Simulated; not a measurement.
A self-consistent single point of Bi2Pd (I4/mmm, 3 atoms in the cell) with the unnamed code.

Level of theory: PBEsol with spin-orbit coupling, PAW files made with PBE (plane waves; the unnamed code).

```xyz
3
Lattice="-1.6764 1.6764 6.5572 1.6764 -1.6764 6.5572 1.6764 1.6764 -6.5572" Properties=species:S:1:pos:R:3 pbc="T T T"
Bi     0.0000     0.0000     8.2925
Bi     0.0000     0.0000     4.8219
Pd     0.0000     0.0000     0.0000
```

Reference input (self-consistent single point, DFT, PBEsol, plane waves, PAW files made with PBE): basis.ecutwfc = 420 eV; kpoints.mp_grid.grid = 9 9 9; hamiltonian.xc = pbesol; hamiltonian.pseudopotentials = {kind: paw} (an earlier, softer set of the program's PAW files); scf.occupations.method = gaussian; scf.occupations.width = 0.1 eV. This run's input differs from it in these lines:

Unnamed-code input:
```diff
@@ -18,3 +18,6 @@
     paw: { folder: ./paw }
-    kind: paw
+    kind: paw_fr
+magnetization:
+  noncollinear: true
+  spin_orbit: true
 scf:
```

Output, abridged:

```
SCF iter   1: F=—  HF=-31484.658314 eV  |F-HF|=—  |Δ(HF+E_count)|=         —  Δρ=1.77e-1  dr2=4.46e1  dr2_m=0.00e0 (ungated)  ethr=3.10e-3  |M|=0.00e0 ∫|m|=0.00e0 μB  |m|>n=0.0e0 m-floor=0.0e0 τ_xc=0.0e0  β_m=0.30  ⟨swp⟩=8.1  Hψ=10756  notcnv=0  defer=2
all-band conjugate gradients solve this SCF's bands
preconditioner: auto → Kerker (q_TF=auto, 2.540 Å⁻¹)
spin=Noncollinear: Kerker preconditioning applied to the charge; magnetization (m_x, m_y, m_z) channels mix plain (no charge-response kernel on spin).
   [... lines left out ...]
SCF iter   9: F=—  HF=-31480.198827 eV  |F-HF|=—  |Δ(HF+E_count)|=   8.24e-8  Δρ=8.38e-6  dr2=1.49e-7  dr2_m=0.00e0 (ungated)  ethr=1.60e-9  |M|=0.00e0 ∫|m|=0.00e0 μB  |m|>n=0.0e0 m-floor=0.0e0 τ_xc=0.0e0  β_m=0.96  ⟨swp⟩=1.3  Hψ=2125  notcnv=0  defer=228
SCF iter  10: F=-31480.198827 eV  HF=-31480.198827 eV  |F-HF|=5.60e-9  |Δ(HF+E_count)|=   2.27e-8  Δρ=1.47e-6  dr2=6.44e-9  dr2_m=0.00e0 (ungated)  ethr=2.08e-10  |M|=0.00e0 ∫|m|=0.00e0 μB  |m|>n=0.0e0 m-floor=0.0e0 τ_xc=0.0e0  ⟨swp⟩=11.0  Hψ=7960  notcnv=0
SCF 1 converged in 10 iterations: F = -31480.198827 eV  dr2 = 6.44e-9
Magnetization: |M| = 0.0000 μB,  M = (+0.0000, +0.0000, +0.0000) μB
Absolute magnetization: 0.0000 μB (∫|m|)
  site 0: m = (+0.0000, +0.0000, +0.0000) μB, |m| = 0.0000 μB  (R = 1.21 Å)
  site 1: m = (+0.0000, +0.0000, +0.0000) μB, |m| = 0.0000 μB  (R = 1.21 Å)
  site 2: m = (+0.0000, +0.0000, +0.0000) μB, |m| = 0.0000 μB  (R = 1.21 Å)
Free energy (F): -31480.198827 eV
Internal energy: -31480.192753 eV  (E = F + TS)
E sigma→0 (E₀):  -31480.195790 eV
Entropy (-TS):   -0.006074 eV (-2.025 meV/atom)
Fermi energy:    14.032229 eV
--- Forces (eV/Å), atoms counted from 1 ---
  atom   1  Bi     0.00000000     0.00000000     0.12485721
  atom   2  Bi    -0.00000000     0.00000000    -0.12485721
  atom   3  Pd    -0.00000000     0.00000000     0.00000000
--- Stress (GPa, compression-positive) ---
        1.029937       0.000000      -0.000000
        0.000000       1.029937       0.000000
       -0.000000       0.000000       0.598682
  P = ⅓ Tr σ = 0.8862 GPa (8.862 kbar)
  The stress holds the Pulay correction. Without it, at fixed plane waves, as pw.x and ABINIT print it: P = 0.7968 GPa
```

The run converged in 10 iterations. Against the reference run the pressure goes from 0.10 to 0.89 GPa and the largest force goes from 0.202 to 0.125 eV/Å.

The starting cell comes from a database of computed structures (which also holds hypothetical and non-ambient phases and stackings), without a prior relaxation at this level. Its lattice was rescaled by a random factor within 2.5 % of one. The unnamed code's pressure includes its estimate of the finite-basis (Pulay) stress.

Cost on one core of a shared machine: roughly 70 s.
